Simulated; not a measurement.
A structure of tetragonal CuAl2 (1 1 0) on alpha cristobalite (1 0 1) (film strained to the substrate, started from cuts of the bulks and a machine-learned relaxation; slabs O26Si12 and Al16Cu12, which can lie off the formulas) off equilibrium:

```
CELL_PARAMETERS angstrom
      8.73100     0.00000    -0.04352
      0.00000     5.08305    -0.04501
      0.60207     1.03665    24.10091
ATOMIC_POSITIONS crystal
  O  0.48323 0.34002 0.04254
  O  0.76527 0.67031 0.03882
  Si 0.52493 0.80068 0.16030
  Si 0.04673 0.18179 0.12797
  Si 0.39466 0.31682 0.10185
  Si 0.84127 0.69156 0.09912
  O  0.70422 0.74281 0.14489
  O  0.40688 0.60142 0.13116
  O  0.07192 0.14434 0.19428
  O  0.48102 0.09898 0.14111
  O  0.97212 0.92112 0.10157
  O  0.49985 0.77242 0.22649
  O  0.92652 0.41892 0.11704
  O  0.21271 0.24038 0.09714
  Si 0.18758 0.68331 0.31700
  Si 0.72057 0.15139 0.31608
  Si 0.05407 0.18750 0.26072
  Si 0.53170 0.65644 0.28849
  O  0.36920 0.61735 0.32165
  O  0.10254 0.48571 0.27554
  O  0.75411 0.23855 0.37901
  O  0.16748 0.98303 0.29280
  O  0.63764 0.86458 0.32022
  O  0.11519 0.65743 0.37983
  O  0.61372 0.37084 0.28520
  O  0.87829 0.12922 0.28014
  Si 0.83955 0.70210 0.49822
  Si 0.35181 0.09142 0.47824
  Si 0.69948 0.21617 0.44374
  Si 0.16625 0.59487 0.44352
  O  0.01406 0.61661 0.48274
  O  0.71791 0.50360 0.47057
  O  0.35294 0.13168 0.54414
  O  0.80869 0.00351 0.47589
  O  0.29614 0.79475 0.46467
  O  0.81743 0.68221 0.56474
  O  0.23263 0.29712 0.44879
  O  0.52157 0.12916 0.44983
  Al 0.26954 0.80577 0.70440
  Al 0.77308 0.29006 0.71122
  Al 0.64479 0.77414 0.71361
  Al 0.13080 0.28073 0.70879
  Al 0.39498 0.19028 0.61480
  Al 0.90714 0.72801 0.62985
  Al 0.46074 0.30829 0.74861
  Al 0.94070 0.79189 0.76175
  Al 0.02959 0.53237 0.87402
  Al 0.47352 0.09203 0.86401
  Al 0.35509 0.57690 0.87583
  Al 0.90228 0.01046 0.87483
  Al 0.19393 0.03316 0.81220
  Al 0.69043 0.51523 0.83024
  Al 0.19649 0.07073 0.92652
  Al 0.61769 0.52202 0.00080
  Cu 0.46656 0.68124 0.63647
  Cu 0.95462 0.22288 0.63242
  Cu 0.18644 0.54466 0.62421
  Cu 0.67086 0.06473 0.63045
  Cu 0.20072 0.53818 0.78909
  Cu 0.69843 0.02583 0.80039
  Cu 0.94590 0.29469 0.78983
  Cu 0.44851 0.78945 0.78639
  Cu 0.94990 0.27302 0.95801
  Cu 0.44493 0.84902 0.95422
  Cu 0.68190 0.23156 0.92282
  Cu 0.18519 0.57049 0.95811
```

All values below come from PBE (plane waves to 420 eV, PAW). No spin–orbit coupling; the runs are not spin-polarised. Its k-point mesh 3×5×1, Fermi–Dirac width 0.05 eV.

### Question
What forces act on the atoms (eV/Å, in the order given), and what is the pressure?

### Answer
```json
[
 {"atom": "O1", "Fx": "0.084", "Fy": "0.126", "Fz": "-0.668"},
 {"atom": "O2", "Fx": "-0.230", "Fy": "-0.285", "Fz": "-0.596"},
 {"atom": "Si3", "Fx": "0.051", "Fy": "-0.066", "Fz": "-0.259"},
 {"atom": "Si4", "Fx": "-0.051", "Fy": "0.032", "Fz": "0.096"},
 {"atom": "Si5", "Fx": "0.077", "Fy": "0.068", "Fz": "0.537"},
 {"atom": "Si6", "Fx": "-0.157", "Fy": "0.046", "Fz": "0.478"},
 {"atom": "O7", "Fx": "0.037", "Fy": "0.030", "Fz": "0.043"},
 {"atom": "O8", "Fx": "-0.059", "Fy": "-0.021", "Fz": "-0.022"},
 {"atom": "O9", "Fx": "0.024", "Fy": "0.002", "Fz": "0.205"},
 {"atom": "O10", "Fx": "-0.060", "Fy": "0.043", "Fz": "0.013"},
 {"atom": "O11", "Fx": "0.025", "Fy": "0.045", "Fz": "-0.171"},
 {"atom": "O12", "Fx": "-0.007", "Fy": "-0.011", "Fz": "0.223"},
 {"atom": "O13", "Fx": "0.060", "Fy": "-0.003", "Fz": "-0.121"},
 {"atom": "O14", "Fx": "0.004", "Fy": "0.050", "Fz": "-0.209"},
 {"atom": "Si15", "Fx": "0.058", "Fy": "-0.031", "Fz": "0.104"},
 {"atom": "Si16", "Fx": "-0.013", "Fy": "0.027", "Fz": "0.176"},
 {"atom": "Si17", "Fx": "-0.018", "Fy": "-0.082", "Fz": "-0.202"},
 {"atom": "Si18", "Fx": "-0.006", "Fy": "0.066", "Fz": "-0.208"},
 {"atom": "O19", "Fx": "-0.005", "Fy": "-0.014", "Fz": "0.020"},
 {"atom": "O20", "Fx": "0.000", "Fy": "0.040", "Fz": "0.020"},
 {"atom": "O21", "Fx": "0.031", "Fy": "-0.001", "Fz": "-0.126"},
 {"atom": "O22", "Fx": "0.023", "Fy": "-0.031", "Fz": "0.030"},
 {"atom": "O23", "Fx": "0.011", "Fy": "-0.033", "Fz": "-0.003"},
 {"atom": "O24", "Fx": "-0.011", "Fy": "0.007", "Fz": "-0.155"},
 {"atom": "O25", "Fx": "0.021", "Fy": "-0.006", "Fz": "0.035"},
 {"atom": "O26", "Fx": "-0.013", "Fy": "-0.033", "Fz": "0.009"},
 {"atom": "Si27", "Fx": "-0.073", "Fy": "-0.066", "Fz": "-0.473"},
 {"atom": "Si28", "Fx": "-0.023", "Fy": "0.040", "Fz": "-0.364"},
 {"atom": "Si29", "Fx": "-0.065", "Fy": "0.009", "Fz": "0.047"},
 {"atom": "Si30", "Fx": "0.039", "Fy": "-0.037", "Fz": "-0.031"},
 {"atom": "O31", "Fx": "0.041", "Fy": "0.005", "Fz": "0.115"},
 {"atom": "O32", "Fx": "0.092", "Fy": "0.039", "Fz": "0.010"},
 {"atom": "O33", "Fx": "0.240", "Fy": "0.208", "Fz": "1.223"},
 {"atom": "O34", "Fx": "0.027", "Fy": "-0.066", "Fz": "0.107"},
 {"atom": "O35", "Fx": "0.014", "Fy": "0.007", "Fz": "0.004"},
 {"atom": "O36", "Fx": "0.162", "Fy": "0.151", "Fz": "1.054"},
 {"atom": "O37", "Fx": "-0.017", "Fy": "-0.009", "Fz": "-0.055"},
 {"atom": "O38", "Fx": "-0.091", "Fy": "-0.026", "Fz": "-0.016"},
 {"atom": "Al39", "Fx": "0.013", "Fy": "0.293", "Fz": "-0.301"},
 {"atom": "Al40", "Fx": "0.159", "Fy": "0.306", "Fz": "-0.332"},
 {"atom": "Al41", "Fx": "0.086", "Fy": "-0.134", "Fz": "-0.323"},
 {"atom": "Al42", "Fx": "-0.041", "Fy": "-0.122", "Fz": "-0.389"},
 {"atom": "Al43", "Fx": "-0.282", "Fy": "-0.400", "Fz": "-0.914"},
 {"atom": "Al44", "Fx": "-0.369", "Fy": "-0.159", "Fz": "-0.501"},
 {"atom": "Al45", "Fx": "-0.179", "Fy": "-0.117", "Fz": "-0.016"},
 {"atom": "Al46", "Fx": "0.116", "Fy": "-0.083", "Fz": "-0.176"},
 {"atom": "Al47", "Fx": "-0.180", "Fy": "0.316", "Fz": "0.084"},
 {"atom": "Al48", "Fx": "0.056", "Fy": "0.019", "Fz": "0.300"},
 {"atom": "Al49", "Fx": "0.196", "Fy": "-0.192", "Fz": "0.272"},
 {"atom": "Al50", "Fx": "-0.205", "Fy": "-0.323", "Fz": "0.448"},
 {"atom": "Al51", "Fx": "-0.018", "Fy": "0.005", "Fz": "0.255"},
 {"atom": "Al52", "Fx": "0.032", "Fy": "0.272", "Fz": "0.053"},
 {"atom": "Al53", "Fx": "0.034", "Fy": "-0.030", "Fz": "0.262"},
 {"atom": "Al54", "Fx": "0.410", "Fy": "-0.134", "Fz": "0.747"},
 {"atom": "Cu55", "Fx": "-0.002", "Fy": "-0.143", "Fz": "0.028"},
 {"atom": "Cu56", "Fx": "0.086", "Fy": "-0.048", "Fz": "0.106"},
 {"atom": "Cu57", "Fx": "-0.040", "Fy": "0.120", "Fz": "0.218"},
 {"atom": "Cu58", "Fx": "0.077", "Fy": "-0.072", "Fz": "0.130"},
 {"atom": "Cu59", "Fx": "-0.111", "Fy": "0.087", "Fz": "-0.144"},
 {"atom": "Cu60", "Fx": "0.030", "Fy": "-0.009", "Fz": "-0.101"},
 {"atom": "Cu61", "Fx": "0.114", "Fy": "-0.043", "Fz": "-0.001"},
 {"atom": "Cu62", "Fx": "0.031", "Fy": "0.033", "Fz": "0.095"},
 {"atom": "Cu63", "Fx": "-0.279", "Fy": "0.098", "Fz": "-0.126"},
 {"atom": "Cu64", "Fx": "-0.077", "Fy": "0.181", "Fz": "-0.307"},
 {"atom": "Cu65", "Fx": "-0.016", "Fy": "0.031", "Fz": "-0.213"},
 {"atom": "Cu66", "Fx": "0.140", "Fy": "0.026", "Fz": "-0.027"}
]
```

Pressure: -0.98 GPa.
